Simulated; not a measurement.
# Cu on the 1x1 (110) surface of zinc-blende InP (cut with top plane In + P), one in a 1x1 cell, started at the site 'bridge In-P (span 5.2 Å)'

Host crystal: zinc-blende InP, with a band gap (PBE, scalar-relativistic without spin-orbit coupling).

Level of theory: PBE (plane waves to 420 eV, PAW).

Slab: 11 atoms, 8.9 Å thick at the start under the adsorbate (thin: gaps and levels are the slab's own); k 6x4x1, smearing 0.01 eV, dipole-corrected; 4 atoms held, the rest relaxed; no symmetry held; spin-polarised, no spin-orbit, no U, no dispersion correction. The slab shows no gap over 0.04 eV on its mesh. The starting moment vanished. At the end it is bonded to 4 In + 3 P. In PBE this state lies 0.05 eV over the lowest of the starts that converged ('top In', where the adsorbate rearranged the host).

* **adsorption energy against an atom of fcc Cu**: 0.96 eV
* **change of the step from the bottom to the top vacuum level, against the clean slab**: -0.061 eV
* **energy released by relaxation**: 1.07 eV
* **height of the binding atom over the mean of the host atoms within 0.3 Å of the top one**: -0.302 Å
* **nearest host atoms of the binding atom**: P at 2.38 Å, P at 2.46 Å, In at 2.98 Å
* **largest move of a host atom**: 0.86 Å
* **note**: in the relaxation the adsorbate left its starting site by 1.3 Å
* **cost**: roughly 30 core-minutes

A negative adsorption energy means that the adsorbate is more stable on the surface than in its reference.
